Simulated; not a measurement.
## What pressure 3 GPa does to KNbO3

The reference is KNbO₃ in the cubic perovskite structure (space group Pm-3m, No. 221; a = 4.0266 Å).

Now apply this change: cell and atoms relaxed at a pressure of 3 GPa.

Level of theory: PBE/PAW, scalar-relativistic without spin-orbit coupling, earlier PAW set. Γ-centred 8×8×8 mesh, Fermi–Dirac width 0.05 eV.

The volume per atom shrinks by 0.213 Å³ to 12.84 Å³ and the density goes up by 0.076 g/cm³ (4.58 g/cm³ → 4.65 g/cm³). The lattice parameter a falls by 0.022 Å, from 4.027 Å to 4.005 Å and the band gap goes up by 0.034 eV to 1.57 eV (an upper bound: an edge found on the path is not a true extremum; the changed cell).

Load acts through the strain it causes; cell and atoms are relaxed under it. No phonon test of stability was made. Many cubic perovskites are stable only at high temperature; tilts and polar distortions were not tested. This is not the structure that KNbO3 has at room temperature and ambient pressure.
